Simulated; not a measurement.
Subject: the energy of the reaction as written. Reaction: cell B + 1/2 H2 (gas) → cell A + H2O (gas). Negative: the products are lower in energy.

Cell A: a slab of Cu (fcc, Fm-3m) cut along (111), 68 atoms, hexagonal cell of 10.08 Å (88.0 Å²), symmetry Cm within 0.02 Å, 10.0 Å thick under 16 Å of vacuum, in-plane vectors held at the crystal's; planes from bottom to top: Cu16 × 4 | O2 | C | H, its two faces unlike (dipole correction applied); added, foreign or displaced atoms, above the top plane: CHO2 bound through both O atoms, each to its own Cu at 2.01 Å; spin state with PBE: run without spin, k-point mesh 4×4×1.
```yaml
crystal:
  lattice:
    - [10.07901, 0.00000, 0.00000]
    - [5.03951, 8.72868, 0.00000]
    - [0.00000, 0.00000, 25.83908]
  atoms:
    - { symbol: Cu, position: [0.99994, 0.00011, 0.30941] }
    - { symbol: Cu, position: [0.24985, 0.00013, 0.30916] }
    - { symbol: Cu, position: [0.49989, 0.00022, 0.30924] }
    - { symbol: Cu, position: [0.75002, 0.00013, 0.30916] }
    - { symbol: Cu, position: [0.99998, 0.25006, 0.30916] }
    - { symbol: Cu, position: [0.25001, 0.25012, 0.30953] }
    - { symbol: Cu, position: [0.49988, 0.25012, 0.30953] }
    - { symbol: Cu, position: [0.74995, 0.25006, 0.30916] }
    - { symbol: Cu, position: [0.99988, 0.50008, 0.30898] }
    - { symbol: Cu, position: [0.24999, 0.50002, 0.30921] }
    - { symbol: Cu, position: [0.50004, 0.50008, 0.30898] }
    - { symbol: Cu, position: [0.74993, 0.50014, 0.30885] }
    - { symbol: Cu, position: [0.99996, 0.75015, 0.30908] }
    - { symbol: Cu, position: [0.24989, 0.75015, 0.30908] }
    - { symbol: Cu, position: [0.50005, 0.74995, 0.30886] }
    - { symbol: Cu, position: [0.75000, 0.74995, 0.30886] }
    - { symbol: Cu, position: [0.08386, 0.08397, 0.38934] }
    - { symbol: Cu, position: [0.33351, 0.08396, 0.38954] }
    - { symbol: Cu, position: [0.58253, 0.08396, 0.38954] }
    - { symbol: Cu, position: [0.83218, 0.08397, 0.38934] }
    - { symbol: Cu, position: [0.08343, 0.33337, 0.38925] }
    - { symbol: Cu, position: [0.33334, 0.33333, 0.38961] }
    - { symbol: Cu, position: [0.58320, 0.33337, 0.38925] }
    - { symbol: Cu, position: [0.83324, 0.33353, 0.38894] }
    - { symbol: Cu, position: [0.08367, 0.58252, 0.38916] }
    - { symbol: Cu, position: [0.33381, 0.58252, 0.38916] }
    - { symbol: Cu, position: [0.58334, 0.58329, 0.38879] }
    - { symbol: Cu, position: [0.83337, 0.58329, 0.38879] }
    - { symbol: Cu, position: [0.08332, 0.83337, 0.38892] }
    - { symbol: Cu, position: [0.33337, 0.83347, 0.38883] }
    - { symbol: Cu, position: [0.58329, 0.83341, 0.38882] }
    - { symbol: Cu, position: [0.83316, 0.83347, 0.38883] }
    - { symbol: Cu, position: [0.91676, 0.16649, 0.46783] }
    - { symbol: Cu, position: [0.16799, 0.16778, 0.46959] }
    - { symbol: Cu, position: [0.41573, 0.16855, 0.47043] }
    - { symbol: Cu, position: [0.66423, 0.16778, 0.46959] }
    - { symbol: Cu, position: [0.91662, 0.41672, 0.46807] }
    - { symbol: Cu, position: [0.16748, 0.41482, 0.46933] }
    - { symbol: Cu, position: [0.41769, 0.41482, 0.46933] }
    - { symbol: Cu, position: [0.66666, 0.41672, 0.46807] }
    - { symbol: Cu, position: [0.91673, 0.66673, 0.46782] }
    - { symbol: Cu, position: [0.16673, 0.66655, 0.46781] }
    - { symbol: Cu, position: [0.41654, 0.66673, 0.46782] }
    - { symbol: Cu, position: [0.66667, 0.66665, 0.46787] }
    - { symbol: Cu, position: [0.91655, 0.91688, 0.46784] }
    - { symbol: Cu, position: [0.16656, 0.91688, 0.46784] }
    - { symbol: Cu, position: [0.41652, 0.91685, 0.46793] }
    - { symbol: Cu, position: [0.66663, 0.91685, 0.46793] }
    - { symbol: Cu, position: [0.00019, 0.99961, 0.54778] }
    - { symbol: Cu, position: [0.25019, 0.99744, 0.54753] }
    - { symbol: Cu, position: [0.50220, 0.99560, 0.54686] }
    - { symbol: Cu, position: [0.75238, 0.99744, 0.54753] }
    - { symbol: Cu, position: [0.99780, 0.25020, 0.54755] }
    - { symbol: Cu, position: [0.24769, 0.25010, 0.55246] }
    - { symbol: Cu, position: [0.50221, 0.25010, 0.55246] }
    - { symbol: Cu, position: [0.75201, 0.25020, 0.54755] }
    - { symbol: Cu, position: [0.99740, 0.50202, 0.54751] }
    - { symbol: Cu, position: [0.24818, 0.50364, 0.54693] }
    - { symbol: Cu, position: [0.50058, 0.50202, 0.54751] }
    - { symbol: Cu, position: [0.74973, 0.50053, 0.54798] }
    - { symbol: Cu, position: [0.99993, 0.75024, 0.54785] }
    - { symbol: Cu, position: [0.24983, 0.75024, 0.54785] }
    - { symbol: Cu, position: [0.50024, 0.74938, 0.54794] }
    - { symbol: Cu, position: [0.75037, 0.74938, 0.54794] }
    - { symbol: O, position: [0.26236, 0.24963, 0.63009] }
    - { symbol: C, position: [0.37528, 0.24944, 0.65153] }
    - { symbol: O, position: [0.48801, 0.24963, 0.63009] }
    - { symbol: H, position: [0.37544, 0.24912, 0.69439] }
```

Cell B: a slab of Cu (fcc, Fm-3m) cut along (111), 70 atoms, hexagonal cell of 10.08 Å (88.0 Å²), symmetry P1 within 0.02 Å, 10.5 Å thick under 16 Å of vacuum, in-plane vectors held at the crystal's; planes from bottom to top: Cu16 × 4 | O | HO | CO | H, its two faces unlike (dipole correction applied); added, foreign or displaced atoms, above the top plane: O bound to 3 Cu at 1.90 Å; HCOOH bound through O to 1 Cu at 2.22 Å; spin state with PBE: run without spin, k-point mesh 4×4×1.
```xyz
70
Lattice="10.0790 0.0000 0.0000 5.0395 8.7287 0.0000 0.0000 0.0000 26.2779" Properties=species:S:1:pos:R:3 pbc="T T T"
Cu    -0.0594     0.0311     8.0786
Cu     2.4591     0.0307     8.0807
Cu     4.9774     0.0309     8.0625
Cu     7.5010     0.0306     8.0611
Cu     1.1994     2.2129     8.0787
Cu     3.7193     2.2131     8.0721
Cu     6.2399     2.2147     8.0621
Cu     8.7589     2.2136     8.0730
Cu     2.4585     4.3950     8.0640
Cu     4.9813     4.3966     8.0648
Cu     7.4983     4.3960     8.0680
Cu    10.0193     4.3950     8.0671
Cu     3.7202     6.5800     8.0630
Cu     6.2397     6.5780     8.0782
Cu     8.7581     6.5793     8.0689
Cu    11.2789     6.5782     8.0709
Cu     1.2012     0.7588    10.1460
Cu     3.7183     0.7594    10.1397
Cu     6.2386     0.7616    10.1244
Cu     8.7595     0.7583    10.1384
Cu     2.4603     2.9392    10.1371
Cu     4.9855     2.9451    10.1369
Cu     7.4977     2.9429    10.1357
Cu    10.0131     2.9435    10.1469
Cu     3.7223     5.1224    10.1276
Cu     6.2417     5.1223    10.1414
Cu     8.7545     5.1224    10.1359
Cu    11.2786     5.1145    10.1296
Cu     4.9798     7.3062    10.1433
Cu     7.4990     7.2992    10.1540
Cu    10.0108     7.3115    10.1306
Cu    12.5468     7.3105    10.1307
Cu    10.0281     1.4809    12.1974
Cu     2.4521     1.4834    12.2065
Cu     4.9784     1.4858    12.1715
Cu     7.4976     1.4825    12.1682
Cu    11.2807     3.6488    12.1989
Cu     3.7169     3.6684    12.1715
Cu     6.2513     3.6754    12.2108
Cu     8.7476     3.6776    12.1955
Cu    12.5344     5.8524    12.1591
Cu     4.9768     5.8524    12.1758
Cu     7.5021     5.8376    12.2107
Cu    10.0242     5.8560    12.1553
Cu    13.8137     8.0428    12.2100
Cu     6.2400     8.0432    12.2045
Cu     8.7432     8.0448    12.2076
Cu    11.2787     8.0302    12.1586
Cu    -0.1195    -0.0006    14.3413
Cu     2.5176     0.0013    14.3389
Cu     4.9980     0.0290    14.2336
Cu     7.4810     0.0270    14.2321
Cu     1.1947     2.2856    14.3395
Cu     3.7495     2.2329    14.2202
Cu     6.2359     2.1988    14.2355
Cu     8.7332     2.2202    14.1961
Cu     2.4617     4.4151    14.2323
Cu     4.9619     4.3991    14.2331
Cu     7.5088     4.3936    14.3726
Cu    10.0288     4.4188    14.2059
Cu     3.7016     6.5676    14.2325
Cu     6.2285     6.5552    14.2095
Cu     8.7857     6.5784    14.2216
Cu    11.2817     6.5818    14.2309
O      1.2000     0.7615    15.4703
O      9.1959     3.4792    17.2826
C      8.0431     4.0984    17.4502
O      7.2868     4.5086    16.5758
H      9.3908     3.3888    16.3014
H      7.8072     4.2185    18.5214
```

Reference: an isolated H2O molecule (singlet) in a box of 11 × 13 × 13 Å.

Reference: an isolated H2 molecule (singlet) in a box of 11 × 11 × 13 Å.

Computed with an electronic-structure code (plane waves, PAW), the program's default PAW set, cutoff 420 eV, 500 eV for r2SCAN. The structures are at rest with PBE+D3(BJ), within the held lattices; other levels are single points on them. Neutral cells; Fermi-Dirac smearing of at most 0.10 eV in the solids, energies taken to zero width. The lattices are those relaxed with PBE+D3(BJ), so at other levels the solids can be strained, which adds to the spread. Larger cells are relaxed from a start prepared with the learned potential CHGNet, on a coarser mesh till forces fall under 0.03 eV/Å, which some starts already meet. A dispersion term (D3(BJ), or D4 for r2SCAN) was computed beside these levels and is taken off wherever the name lacks it. The PAW files were made for PBE and serve at the other functionals too. Space groups of crystals are read within 0.01 Å. No zero-point or thermal terms. Cells are local rest points, mostly with their start's symmetry. The d electrons get no Hubbard U. No correction for cell size. Cell A has symmetry Cm within 0.02 Å and got no random move, so less symmetric positions, which may lie lower, weren't tried.

Give the value at the level r2SCAN+D4.

-0.85 eV, for cell B + 1/2 H2 (gas) → cell A + H2O (gas).

What do the other levels give, and how wide is the spread?


```json
[
 {"Level": "PBE", "value (eV)": "-1.02", "less r2SCAN+D4": "-0.17"},
 {"Level": "PBE+D3(BJ)", "value (eV)": "-0.88", "less r2SCAN+D4": "-0.03"},
 {"Level": "r2SCAN", "value (eV)": "-0.91", "less r2SCAN+D4": "-0.06"}
]
```

The levels shown span 0.17 eV, from PBE (-1.02) to r2SCAN+D4 (-0.85).

The program is a code for electronic structure.
